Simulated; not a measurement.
An input for (PbS)9/(PbSe)7 rock salt (001) superlattice on PbSe:

Input:
```yaml
crystal:
  lattice:
    - [4.397338952, 0.0, 0.0]
    - [0.0, 4.397338952, 0.0]
    - [0.0, 0.0, 48.585962617]
  atoms:
    - { symbol: Pb, position: [0.0, 0.0, -0.001275226] }
    - { symbol: S, position: [0.5, 0.5, -0.001801993] }
    - { symbol: Pb, position: [0.5, 0.5, 0.059470406] }
    - { symbol: S, position: [0.0, 0.0, 0.059600068] }
    - { symbol: Pb, position: [0.0, 0.0, 0.120906216] }
    - { symbol: S, position: [0.5, 0.5, 0.120914844] }
    - { symbol: Pb, position: [0.5, 0.5, 0.182203906] }
    - { symbol: S, position: [0.0, 0.0, 0.182188203] }
    - { symbol: Pb, position: [0.0, 0.0, 0.243502119] }
    - { symbol: S, position: [0.5, 0.5, 0.243502119] }
    - { symbol: Pb, position: [0.5, 0.5, 0.304800332] }
    - { symbol: S, position: [0.0, 0.0, 0.304816035] }
    - { symbol: Pb, position: [0.0, 0.0, 0.366098021] }
    - { symbol: S, position: [0.5, 0.5, 0.366089393] }
    - { symbol: Pb, position: [0.5, 0.5, 0.427533831] }
    - { symbol: S, position: [0.0, 0.0, 0.42740417] }
    - { symbol: Pb, position: [0.0, 0.0, 0.488279464] }
    - { symbol: S, position: [0.5, 0.5, 0.488806231] }
    - { symbol: Pb, position: [0.5, 0.5, 0.550813309] }
    - { symbol: Se, position: [0.0, 0.0, 0.55177164] }
    - { symbol: Pb, position: [0.0, 0.0, 0.615677277] }
    - { symbol: Se, position: [0.5, 0.5, 0.615277364] }
    - { symbol: Pb, position: [0.5, 0.5, 0.679397825] }
    - { symbol: Se, position: [0.0, 0.0, 0.67953295] }
    - { symbol: Pb, position: [0.0, 0.0, 0.743502119] }
    - { symbol: Se, position: [0.5, 0.5, 0.743502119] }
    - { symbol: Pb, position: [0.5, 0.5, 0.807606412] }
    - { symbol: Se, position: [0.0, 0.0, 0.807471287] }
    - { symbol: Pb, position: [0.0, 0.0, 0.871326961] }
    - { symbol: Se, position: [0.5, 0.5, 0.871726874] }
    - { symbol: Pb, position: [0.5, 0.5, 0.936190928] }
    - { symbol: Se, position: [0.0, 0.0, 0.935232598] }
basis:
  ecutwfc: 500
  ecutrho_ratio: 4
  xc_grid: 4
kpoints:
  mp_grid: { grid: [7, 7, 1] }
hamiltonian:
  xc: r2scan
  dispersion: none
  pseudopotentials: { kind: paw }
scf:
  n_extra_bands: 26
  occupations: { method: fermi_dirac, width: 0.01 }
  convergence: { dr2_threshold: 0.000000001 }
output:
  eigenstates:
    kpoints:
      - [0, 0, 0]
      - [0, 0, 0.5]
      - [0.5, 0.5, 0]
      - [0.5, 0, 0]
      - [0, 0.5, 0]
    e_range: [-4, 6]
    localisation: true
  eigenvalues: true
```

Calculation: r2SCAN (plane waves to 500 eV, PAW). No spin–orbit coupling. Its k-point mesh 7×7×1, Fermi–Dirac width 0.01 eV.

Question: What does the end of the output print (band table and long remarks left out, numbers rounded to eight decimals)?

Answer: 
```
SCF converged after 12 iterations
Free energy (F): -237253.654451 eV
Harris-Foulkes:  -237253.654451 eV  (|F-HF|=0.00e0)
Internal energy: -237253.654451 eV  (E = F + TS)
E sigma→0 (E₀):  -237253.654451 eV
Fermi energy:    7.817065 eV
--- Per-component energies (eV) ---
  E_band       = -4102.616917
  E_kinetic    = 6343.908813
  E_local      = -84560.484367  (includes V_loc(G=0)·N_el)
  E_nonlocal   = 1697.227799
  E_hartree    = 40045.107892
  E_xc         = -4845.784519
  E_vxc        = -3905.610530  (∫ρ·V_xc dr)
  E_paw        = -185853.255872  (= ΣΔE_a)
  E_vpaw       = -4011.839677  (= ΣTr[D̂ρ^β])
  E_aug_tail   = -0.001139  (compensation charges beyond the density's cutoff)
  E_vtau       = 243.964427  (kinetic-family band-sum trace: ∫τ·v_τ [+ j·A + Jᵃ·Aᵃ] dr)
  E_ewald      = -10082.479804
  E_core_change = 2.106746  (= ΣΔE_core)
  E_smearing   = 0.000000  (= −TS)
  E_closure    = 0.000000  (closes the sum)
  Σ components = -237253.654451   (vs F -237253.654451, Δ=0.00e0)
```

Cost: very roughly 9 core-minutes.
